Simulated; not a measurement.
Consider a (110) superlattice of 7 layers of ScN and 7 of ZrC (both in the rock salt type), in-plane lattice that of ScN; the cell holds Sc7N7Zr7C7.

Level of theory: PBE (plane waves to 420 eV, PAW). No spin–orbit coupling. Its k-point mesh 12×8×2, Fermi–Dirac width 0.05 eV.

**Question.** Predict its period.

**Answer.** 
| Property | Result |
|---|---|
| period | 23.13 Å |
| in-plane lattice vector | 3.190 Å |
